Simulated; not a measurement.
Take CdTe in the zinc blende structure (space group F-43m, No. 216; a = 6.6180 Å) as the base. Axes: x, y, z lie along the cube axes.

(Cell as relaxed with PBE.)

Levels (PAW): PBE (420 eV, scalar-relativistic without spin-orbit coupling); r2SCAN (500 eV, spin-orbit coupling left out).

Each level relaxes its own structure.

| base | PBE | r2SCAN |
|---|---|---|
| volume per atom | 36.23 Å³ | 35.25 Å³ |
| lattice parameter a | 6.618 Å | 6.558 Å |
| band gap | 0.59 eV | 1.17 eV |

Perturbation: biaxial strain −4.00 %, plane normal [111], relaxed out of plane (Cartesian); in-plane vectors clamped, the third vector and the atoms free.

```csv
quantity,PBE,r2SCAN
shift of the gap caused by the change,-0.05 eV,-0.09 eV
ratio −ε⊥/ε∥,0.79,0.83
energy relative to the base (free energy F),+25 meV/atom,+26 meV/atom
"valley order (the lowest conduction-band minima on the path, energy above the VBM, named in the base's zone)",Γ 0.53 eV; L along [1-11] 1.49 eV,Γ 1.07 eV; L along [1-11] 1.90 eV; X along [100] 2.40 eV
electron mass,"0.062 mₑ out of plane, 0.058 mₑ in plane (at Γ)","0.082 mₑ out of plane, 0.10 mₑ in plane (at Γ)"
```

PBE's shift of the gap caused by the change lies 0.04 eV above r2SCAN's; PBE's ratio −ε⊥/ε∥ lies 0.04 below r2SCAN's; PBE's energy relative to the base lies 1.5 meV/atom below r2SCAN's; both put the Γ valley lowest and L next. Neither level is exact; r2SCAN is the comparison here, not a measurement.

With Te present, leaving out spin-orbit coupling can change the band edges. Masses are band curvatures over ±0.01 Å⁻¹ around the edge. Stability against distortions was not tested.
